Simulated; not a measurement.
A structure of (CdSe)7/(AgI)7 zinc blende (110) superlattice on CdSe (CdSe and AgI held in this type, which need not be the stable form) off equilibrium:

```
CELL_PARAMETERS angstrom
      4.38166     0.00000     0.00000
      0.00000     6.19481     0.00000
      0.00000     0.00000    32.47686
ATOMIC_POSITIONS crystal
  Cd 0.00000 0.00000 0.00000
  Se 0.50000 0.25000 0.00000
  Cd 0.50000 0.50000 0.06746
  Se 0.00000 0.75000 0.06746
  Cd 0.00000 0.00000 0.13492
  Se 0.50000 0.25000 0.13492
  Cd 0.50000 0.50000 0.20237
  Se 0.00000 0.75000 0.20237
  Cd 0.00000 0.00000 0.26983
  Se 0.50000 0.25000 0.26983
  Cd 0.50000 0.50000 0.33729
  Se 0.00000 0.75000 0.33729
  Cd 0.00000 0.00000 0.40475
  Se 0.50000 0.25000 0.40475
  Ag 0.50000 0.50000 0.47618
  I  0.00000 0.75000 0.47618
  Ag 0.00000 0.00000 0.55158
  I  0.50000 0.25000 0.55158
  Ag 0.50000 0.50000 0.62698
  I  0.00000 0.75000 0.62698
  Ag 0.00000 0.00000 0.70237
  I  0.50000 0.25000 0.70237
  Ag 0.50000 0.50000 0.77777
  I  0.00000 0.75000 0.77777
  Ag 0.00000 0.00000 0.85317
  I  0.50000 0.25000 0.85317
  Ag 0.50000 0.50000 0.92857
  I  0.00000 0.75000 0.92857
```

Level of theory: PBE (plane waves to 420 eV, PAW). Spin–orbit coupling is left out. Its k-point mesh 6×4×1, Fermi–Dirac width 0.01 eV.

Q: What forces act on the atoms (eV/Å, in the order given), and what is the pressure?

A: 
```json
[
 {"atom": "Cd1", "Fx": "0.000", "Fy": "0.599", "Fz": "0.718"},
 {"atom": "Se2", "Fx": "0.000", "Fy": "-0.013", "Fz": "-0.444"},
 {"atom": "Cd3", "Fx": "0.000", "Fy": "-0.063", "Fz": "-0.029"},
 {"atom": "Se4", "Fx": "0.000", "Fy": "-0.065", "Fz": "-0.078"},
 {"atom": "Cd5", "Fx": "0.000", "Fy": "0.037", "Fz": "0.014"},
 {"atom": "Se6", "Fx": "0.000", "Fy": "-0.006", "Fz": "0.020"},
 {"atom": "Cd7", "Fx": "0.000", "Fy": "-0.019", "Fz": "0.000"},
 {"atom": "Se8", "Fx": "0.000", "Fy": "-0.002", "Fz": "0.000"},
 {"atom": "Cd9", "Fx": "0.000", "Fy": "0.037", "Fz": "-0.014"},
 {"atom": "Se10", "Fx": "0.000", "Fy": "-0.006", "Fz": "-0.020"},
 {"atom": "Cd11", "Fx": "0.000", "Fy": "-0.063", "Fz": "0.029"},
 {"atom": "Se12", "Fx": "0.000", "Fy": "-0.065", "Fz": "0.078"},
 {"atom": "Cd13", "Fx": "0.000", "Fy": "0.599", "Fz": "-0.718"},
 {"atom": "Se14", "Fx": "0.000", "Fy": "-0.013", "Fz": "0.444"},
 {"atom": "Ag15", "Fx": "0.000", "Fy": "-0.928", "Fz": "-0.422"},
 {"atom": "I16", "Fx": "0.000", "Fy": "0.391", "Fz": "0.544"},
 {"atom": "Ag17", "Fx": "0.000", "Fy": "-0.559", "Fz": "0.022"},
 {"atom": "I18", "Fx": "0.000", "Fy": "0.623", "Fz": "0.029"},
 {"atom": "Ag19", "Fx": "0.000", "Fy": "-0.600", "Fz": "-0.007"},
 {"atom": "I20", "Fx": "0.000", "Fy": "0.592", "Fz": "-0.010"},
 {"atom": "Ag21", "Fx": "0.000", "Fy": "-0.583", "Fz": "0.000"},
 {"atom": "I22", "Fx": "0.000", "Fy": "0.588", "Fz": "0.000"},
 {"atom": "Ag23", "Fx": "0.000", "Fy": "-0.600", "Fz": "0.007"},
 {"atom": "I24", "Fx": "0.000", "Fy": "0.592", "Fz": "0.010"},
 {"atom": "Ag25", "Fx": "0.000", "Fy": "-0.559", "Fz": "-0.022"},
 {"atom": "I26", "Fx": "0.000", "Fy": "0.623", "Fz": "-0.029"},
 {"atom": "Ag27", "Fx": "0.000", "Fy": "-0.928", "Fz": "0.422"},
 {"atom": "I28", "Fx": "0.000", "Fy": "0.391", "Fz": "-0.544"}
]
```

Pressure: 1.95 GPa.
